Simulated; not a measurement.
Response to strain in PbSe

Take PbSe in the rock salt structure (space group Fm-3m, No. 225) as the base.

```xyz
2
Lattice="0.0000 3.0508 3.0508 3.0508 0.0000 3.0508 3.0508 3.0508 0.0000" Properties=species:S:1:pos:R:3 pbc="T T T"
Pb     0.0000     0.0000     0.0000
Se     3.0508     3.0508     3.0508
```

Strains are applied to the cell and any free atomic positions relax.

The values are results of PBEsol (plane waves to 420 eV, PAW, no spin-orbit coupling), not measurements.

Notes on the quantities. energy relative to the base: free energy F.

| isotropic strain (%) | energy relative to the base (meV/atom) |
|---|---|
| -1.5 | 10.1 |
| -1 | ? |
| 0 | 0.0 |
| 0.5 | 1.0 |
| 1 | 4.1 |
| 1.5 | 9.1 |
| 2 | 15.9 |
| 2.5 | 24.5 |
| 3 | 34.7 |

Problem. Fit ΔE = Aε² + Bε³ (ε in %) to the rows shown and predict the withheld row.

Solution. Least squares on the printed values gives A = 4.26 and B = -0.14 meV/atom (largest residual 0.1 meV/atom); this predicts 4.4 meV/atom, and the run gives 4.4 meV/atom, in agreement.

No phonon test of stability was made. The final runs are not spin-polarised.

The program is a code for electronic structure.
